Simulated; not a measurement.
**A computed series for Sb2Te3: alloy series**

Base system: Sb₂Te₃ in the Bi2Te3 type structure (space group R-3m, No. 166; a = 4.276 Å, c = 29.825 Å (hexagonal axes)).

The other end (x = 1) is Bi₂Te₃ (space group R-3m, No. 166): 33.66 Å³/atom, gap 0.26 eV.

Bi replaces a fraction x of Sb; each row is one arrangement (x, atoms in the cell, starting space group or random), fully relaxed.

Computed with plane-wave PAW DFT at the PBE-D3(BJ) level (unnamed code 420 eV), scalar-relativistic without spin-orbit coupling.

| Bi fraction x | volume per atom (Å³/atom) |
|---|---|
| 0 | 31.486 |
| 0.25 (Cm, 10 atoms) | 32.035 |
| 0.25 (R3m, 10 atoms) | 32.017 |
| 0.25 (Pm, 10 atoms) | 32.034 |
| 0.5 (P2_1/m, 10 atoms) | ? |
| 0.75 (Cm, 10 atoms) | 33.124 |
| 0.75 (Pm, 10 atoms) | 33.124 |
| 0.75 (R3m, 10 atoms) | 33.106 |
| 1 | 33.655 |

### Question
Fit V(x) = (1 − x) V(0) + x V(1) − b x(1 − x) with the ends held (b = 0 is Vegard's rule) to the rows shown and predict the withheld row.

### Answer
Least squares on the printed values gives b = -0.02 Å³/atom, against 32.571 Å³/atom from the straight line alone (largest residual 0.014 Å³/atom); this predicts 32.574 Å³/atom, and the run gives 32.594 Å³/atom, 0.020 higher.

These are small ordered cells, not random alloys; other orderings at the same x differ. With Bi, Sb and Te present, leaving out spin-orbit coupling can change the band edges. Whether these cells are dynamically stable was not tested. All final runs are without spin polarisation. A zero or small gap of BiSb3Te6, Sb2Te3, Bi2Te3 and BiSbTe3 can be the functional's error rather than a property of the material.
